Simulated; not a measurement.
```
CELL_PARAMETERS angstrom
      7.29784     0.00000     0.00000
     -3.64892     6.32012     0.00000
      0.00000     0.00000    30.76300
ATOMIC_POSITIONS crystal
  S  0.33292 0.16763 0.29941
  S  0.33333 0.66667 0.29859
  S  0.83237 0.16529 0.29941
  S  0.83471 0.66708 0.29941
  Zr 0.00000 0.00000 0.34647
  Zr 0.00247 0.50048 0.34583
  Zr 0.49801 0.99753 0.34583
  Zr 0.49952 0.50199 0.34583
  S  0.16865 0.33374 0.39685
  S  0.16509 0.83135 0.39685
  S  0.66667 0.33333 0.39491
  S  0.66626 0.83491 0.39685
  Al 0.37808 0.90429 0.47727
  Al 0.23731 0.19144 0.47650
  Al 0.52621 0.62192 0.47727
  Al 0.80856 0.04587 0.47650
  Al 0.66667 0.33333 0.47284
  Al 0.95413 0.76269 0.47650
  Al 0.09571 0.47379 0.47727
  Al 0.61991 0.09658 0.55356
  Al 0.47667 0.38009 0.55356
  Al 0.76143 0.80954 0.55334
  Al 0.04811 0.23857 0.55334
  Al 0.90342 0.52333 0.55356
  Al 0.19046 0.95189 0.55334
  Al 0.33333 0.66667 0.55479
  Al 0.57143 0.85714 0.62884
  Al 0.42857 0.14286 0.62868
  Al 0.71429 0.57143 0.62868
  Al 0.00000 0.00000 0.62861
  Al 0.85714 0.28571 0.62868
  Al 0.14286 0.71429 0.62884
  Al 0.28571 0.42857 0.62884
  Al 0.38095 0.90476 0.70579
  Al 0.23810 0.19048 0.70540
  Al 0.52381 0.61905 0.70579
  Al 0.80952 0.04762 0.70540
  Al 0.66667 0.33333 0.70515
  Al 0.95238 0.76190 0.70540
  Al 0.09524 0.47619 0.70579
```

Calculation: PBE+D3(BJ) (plane waves to 420 eV, PAW). No spin–orbit coupling. Its k-point mesh 5×5×1, Fermi–Dirac width 0.05 eV. A dipole correction is on.

Name the layers and their stacking, and give its binding and band alignment.

Al-slab (√7×√7) on ZrS2 (2×2), started at parallel, shifted by (1/3,2/3) (ZrS2 octahedral (1T); layers strained to one cell); the local minimum reached from a spacing of 2.9 Å, and another start can end elsewhere.
| Property | Result |
|---|---|
| step of the vacuum level across the stack (top less bottom) | -1.34 eV |
| interaction energy of the frozen layers | -60.0 meV/Å² |
| interaction energy without the D3 term at this geometry | -19.2 meV/Å² |
| work functions of the lower and upper faces | 5.24 and 3.90 eV |
| estimate of the barrier from a rigid shift of the sheet's edges | withheld, since binding this strong or this close can mix the sheet's bands with the metal's |
| work function of the free Al-slab face | 4.07 eV |
| electron barrier by the Schottky–Mott rule, from the layers frozen as in the stack | -1.48 eV |
